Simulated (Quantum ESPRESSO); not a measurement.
Worked example: self-consistent single point of the (100) slab of Au (cut from a parent of space group no. 225; 4 atoms in the cell) in Quantum ESPRESSO.

Level of theory: PBEsol, SSSP 1.1.2 efficiency (PBE) pseudopotentials (plane waves; Quantum ESPRESSO).

```yaml
crystal:
  lattice:
    - [2.96901, 0.00000, 0.00000]
    - [0.00000, 2.96901, 0.00000]
    - [0.00000, 0.00000, 22.25690]
  atoms:
    - { symbol: Au, position: [0.00000, 0.00000, 0.45315] }
    - { symbol: Au, position: [0.50000, 0.50000, 0.35944] }
    - { symbol: Au, position: [0.00000, 0.00000, 0.64056] }
    - { symbol: Au, position: [0.50000, 0.50000, 0.54685] }
```

Reference input (self-consistent single point, DFT, PBE, plane waves, SSSP 1.1.2 efficiency (PBE) pseudopotentials): ecutwfc = 60 Ry; occupations = smearing; smearing = gaussian; degauss = 0.0099958 Ry; potentials = {Au: Au_ONCV_PBE-1.0.oncvpsp.upf}; K_POINTS = automatic 10 10 1 0 0 0; conv_thr = 1e-10 Ry; mixing_beta = 0.4. This run's input differs from it in these lines:

```diff
@@ -18,2 +18,3 @@
    degauss = 0.0099958
+   input_dft = 'pbesol'
 /
```

Output, abridged:

```
     Self-consistent Calculation

     iteration #  1     ecut=    60.00 Ry     beta= 0.40

     Threshold (ethr) on eigenvalues was too large:
     Diagonalizing with lowered threshold

     negative rho (up, down):  5.017E-07 0.000E+00

     total energy              =   -1097.73499402 Ry
     estimated scf accuracy    <       0.04592624 Ry

     iteration #  2     ecut=    60.00 Ry     beta= 0.40

     negative rho (up, down):  2.824E-07 0.000E+00

     total energy              =   -1097.73498719 Ry
     estimated scf accuracy    <       0.07045085 Ry

     iteration #  3     ecut=    60.00 Ry     beta= 0.40

     negative rho (up, down):  1.701E-07 0.000E+00

     total energy              =   -1097.74542557 Ry
     estimated scf accuracy    <       0.03362938 Ry

   [... 7 blocks of this kind left out ...]

     iteration # 11     ecut=    60.00 Ry     beta= 0.40

     total energy              =   -1097.74840613 Ry
     estimated scf accuracy    <          1.5E-09 Ry

     iteration # 12     ecut=    60.00 Ry     beta= 0.40
     End of self-consistent calculation

     the Fermi energy is     3.6740 ev

!    total energy              =   -1097.74840613 Ry
     estimated scf accuracy    <          5.2E-11 Ry
     smearing contrib. (-TS)   =      -0.00106067 Ry
     internal energy E=F+TS    =   -1097.74734547 Ry

     convergence has been achieved in  12 iterations

     Forces acting on atoms (cartesian axes, Ry/au):

     atom    1 type  1   force =     0.00000000    0.00000000   -0.00263927
     atom    2 type  1   force =     0.00000000    0.00000000    0.02918520
     atom    3 type  1   force =     0.00000000    0.00000000   -0.02918520
     atom    4 type  1   force =     0.00000000    0.00000000    0.00263927

     Total force =     0.041443     Total SCF correction =     0.000094

          total   stress  (Ry/bohr**3)                   (kbar)     P=      -52.35
  -0.00040654   0.00000000   0.00000000          -59.80        0.00        0.00
   0.00000000  -0.00040654   0.00000000            0.00      -59.80        0.00
   0.00000000   0.00000000  -0.00025442            0.00        0.00      -37.43

   JOB DONE.
```

The run converged in 12 iterations. Against the reference run the largest force goes from 0.320 to 0.750 eV/Å.

The starting cell comes from a database of computed structures (which also holds hypothetical and non-ambient phases and stackings), without a prior relaxation at this level. The slab is cut from that crystal, and its faces are unrelaxed. Its lattice was rescaled in the plane by a random factor within 2.5 % of one.

Cost on one core of a shared machine: roughly 210 s.
